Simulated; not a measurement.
Migration barriers of vacancies in oxides: PBE bands (plane waves to 420 eV, PAW, climbing-image NEB) beside r2SCAN single points (500 eV) at the PBE geometries. Forward barriers of single hops from the lowest site run, static nuclei, no finite-size correction. The rows are a random draw from the bands that converged and passed our checks of state and shape. Saddle orders were checked for a part of the study's bands only and are not shown. Vacancies start on their lattice site; split forms were not set up. Charge states are imposed. Spin-orbit coupling is left out.

```json
[
 {"Defect": "O vacancy in rutile TiO2, charge +2", "Route": "a nearby O jumps into the vacancy", "Hop (Å), direction in the unit cell": "2.40 along (-0.36, -0.36, 0.00)", "End over start, densest mesh run (eV)": "0.00", "Cell and PBE mesh": "72 sites, one k-point at (0.250, 0.250, 0.250)", "r2SCAN k-points": "same mesh", "PBE (eV)": "0.83"},
 {"Defect": "O vacancy in bixbyite In2O3, charge +2", "Route": "a nearby O jumps into the vacancy", "Hop (Å), direction in the unit cell": "2.64 along (0.17, 0.00, -0.19)", "End over start, densest mesh run (eV)": "0.00", "Cell and PBE mesh": "80 sites, one k-point at (0.250, 0.250, 0.250)", "r2SCAN k-points": "same mesh", "PBE (eV)": "0.55"},
 {"Defect": "Ga vacancy in beta Ga2O3, charge -3", "Route": "a nearby Ga jumps into the vacancy", "Hop (Å), direction in the unit cell": "2.91 along (0.00, 0.94, 0.00)", "End over start, densest mesh run (eV)": "0.00", "Cell and PBE mesh": "120 sites, Γ", "r2SCAN k-points": "same mesh", "PBE (eV)": "1.45"},
 {"Defect": "O vacancy in bixbyite In2O3, charge 0", "Route": "a nearby O jumps into the vacancy", "Hop (Å), direction in the unit cell": "2.53 along (-0.04, 0.24, 0.00)", "End over start, densest mesh run (eV)": "0.00", "Cell and PBE mesh": "80 sites, one k-point at (0.250, 0.250, 0.250)", "r2SCAN k-points": "same mesh", "PBE (eV)": "0.93"},
 {"Defect": "O vacancy in spinel ZnGa2O4, charge +2", "Route": "a nearby O jumps into the vacancy", "Hop (Å), direction in the unit cell": "2.54 along (0.21, -0.21, 0.00)", "End over start, densest mesh run (eV)": "0.00", "Cell and PBE mesh": "56 sites, Γ", "r2SCAN k-points": "same mesh", "PBE (eV)": "1.50"},
 {"Defect": "O vacancy in ferroelectric LiNbO3, charge +2", "Route": "a nearby O jumps into the vacancy", "Hop (Å), direction in the unit cell": "2.70 along (0.02, 0.32, -0.16)", "End over start, densest mesh run (eV)": "0.00", "Cell and PBE mesh": "120 sites, Γ", "r2SCAN k-points": "same mesh", "PBE (eV)": "0.74"},
 {"Defect": "O vacancy in rock-salt MgO, charge +2", "Route": "a nearby O jumps into the vacancy", "Hop (Å), direction in the unit cell": "2.86 along (0.00, 0.48, 0.48)", "End over start, densest mesh run (eV)": "0.00", "Cell and PBE mesh": "64 sites, Γ", "r2SCAN k-points": "same mesh", "PBE (eV)": "2.06"},
 {"Defect": "O vacancy in polar orthorhombic HfO2, charge 0", "Route": "a nearby O jumps into the vacancy", "Hop (Å), direction in the unit cell": "2.60 along (0.49, 0.07, 0.00)", "End over start, densest mesh run (eV)": "0.00", "Cell and PBE mesh": "96 sites, Γ", "r2SCAN k-points": "same mesh", "PBE (eV)": "2.25"}
]
```

Problem. What does r2SCAN give for each row, and how does it differ from PBE over these rows?

Solution. In the order of the rows: 0.81, 0.67, 1.46, 1.01, 1.38, 0.78, 2.13, 2.45 eV. Against PBE it lies higher in 5 of 8 rows and lower in 1 (differences over 0.03 eV). The mean difference is +0.05 eV (median +0.05) and the mean size 0.08 eV; the largest, +0.20 eV, is in row 8.
